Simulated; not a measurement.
Here is the system:

```
CELL_PARAMETERS angstrom
      0.02809     2.71826     2.66477
      2.71826     0.02809     2.66477
      2.74635     2.74635     0.00000
ATOMIC_POSITIONS crystal
  Ga 0.00161 0.00161 0.99839
  P  0.24839 0.24839 0.25161
```

All values below come from r2SCAN with spin-orbit coupling, rigid bands (plane waves, PAW). Condition of this run: biaxial stress in (110) of 2.8 GPa (compression positive) (the target of the relaxation). Cell: cell and atoms relaxed with PBEsol, then loaded as said.

Task: Predict the hole conductivity mass (n e² τ/σ) at 300 K, by direction if it differs.

Result: 0.44 (x), 0.44 (y), 0.41 (z) mₑ.

Task: Predict the electron conductivity mass (n e² τ/σ) at 300 K, by direction if it differs.

Result: 0.25 (x), 0.25 (y), 2.6 (z) mₑ.

Task: And the band gap?

Result: 1.53 eV at this level; semilocal functionals usually fall short of the measured gap.

The masses take only the diagonal elements of σ along the Cartesian axes x, y and z. Under this stress σ also has a large xy element, so the xy plane is not isotropic though x and y agree: electrons are lighter along [110] than along [1-10], and holes the other way round.

Rigid bands, one relaxation time for all states, no polarons. Geometry: cell and atoms relaxed with PBEsol.
